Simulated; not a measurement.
Defect migration in rhombohedral LaAlO3: La vacancy, charge state -3. Level of theory: PBE, PAW (plane waves to 420 eV).

120-site cell at the relaxed PBE lattice, the Γ point alone, smearing 0.01 eV, spin-restricted, no finite-size correction. Static, classical nuclei. Spin-orbit coupling is left out. The charge state is imposed; whether it is stable for some Fermi level was not computed. Forms of the defect that were not tried may lie lower.

Barriers: single points on a 2×2×2 k-point mesh shifted by half a step along c at the bands' geometries (they differ from the bands' own by up to 0.11 eV, and are uncertain by about as much).

The step: a nearby La atom hops onto the vacant site. Atoms about the jump, Cartesian Å from the middle of the jump, before and after:

```tsv
atom	x0	y0	z0	x1	y1	z1
La1	1.27	0.73	-1.01	-1.27	-0.73	1.01
O2	1.28	-0.78	1.10	1.16	-0.85	1.20
O3	-1.16	0.85	-1.20	-1.28	0.78	-1.10
O4	-0.04	-1.77	-1.20	-0.13	-1.79	-1.10
O5	0.13	1.79	1.10	0.04	1.76	1.20
Al6	1.32	-2.31	0.02	1.36	-2.30	-0.02
Al7	-1.36	2.30	0.02	-1.32	2.31	-0.02
Al8	-1.35	-0.78	-2.16	-1.32	-0.75	-2.19
Al9	1.32	0.75	2.18	1.35	0.78	2.16
O10	2.62	-1.36	-1.11	2.67	-1.50	-1.10
O11	-2.67	1.50	1.10	-2.62	1.36	1.11
O12	0.11	-0.20	-3.32	0.04	-0.20	-3.40
O13	-0.04	0.20	3.40	-0.12	0.20	3.32
O14	-2.86	-1.43	-1.20	-2.83	-1.38	-1.11
O15	2.83	1.38	1.11	2.86	1.43	1.20
O16	0.13	-3.35	1.10	0.13	-3.33	1.10
O17	-0.13	3.33	-1.10	-0.13	3.35	-1.10
```

### Question
Predict the transition state.

### Answer

| atom | x | y | z |
|---|---|---|---|
| La1 | -0.01 | 0.00 | 0.00 |
| O2 | 1.46 | -0.94 | 1.38 |
| O3 | -1.48 | 0.93 | -1.37 |
| O4 | -0.19 | -1.88 | -1.23 |
| O5 | 0.17 | 1.87 | 1.24 |
| Al6 | 1.49 | -2.52 | 0.02 |
| Al7 | -1.51 | 2.51 | -0.01 |
| Al8 | -1.51 | -0.85 | -2.39 |
| Al9 | 1.49 | 0.85 | 2.40 |
| O10 | 2.50 | -1.38 | -1.07 |
| O11 | -2.52 | 1.37 | 1.08 |
| O12 | 0.00 | -0.25 | -3.38 |
| O13 | -0.03 | 0.25 | 3.38 |
| O14 | -2.93 | -1.40 | -1.25 |
| O15 | 2.91 | 1.39 | 1.26 |
| O16 | 0.19 | -3.34 | 1.10 |
| O17 | -0.22 | 3.34 | -1.09 |
It lies 4.16 eV above the start and 4.16 eV above the end. The saddle point's order was not checked, and it lies on a symmetry element of the cell, where a band can be held.
